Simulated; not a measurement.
## PBE against PBEsol: TiN

Take TiN in the rock salt structure (space group Fm-3m, No. 225; a = 4.2470 Å) as the base.

(Cell as relaxed with PBE.)

Levels (PAW): PBE (420 eV, no spin-orbit coupling); PBEsol (420 eV, without spin-orbit coupling).

Each level relaxes its own structure.

| quantity | PBE | PBEsol |
|---|---|---|
| volume per atom | 9.58 Å³ | 9.29 Å³ |
| lattice parameter a | 4.247 Å | 4.204 Å |
| band gap | zero | zero |

PBE's volume per atom lies 0.29 Å³ above PBEsol's (3.1 %); PBE's lattice parameter a lies 0.043 Å above PBEsol's (1.0 %); the two agree on the band gap. Neither level is exact; PBEsol is the comparison here, not a measurement.

Stability against distortions was not tested. The base started in Pnma and relaxed to Fm-3m at this level. All final runs are without spin polarisation. An odd electron count without spin: TiN.
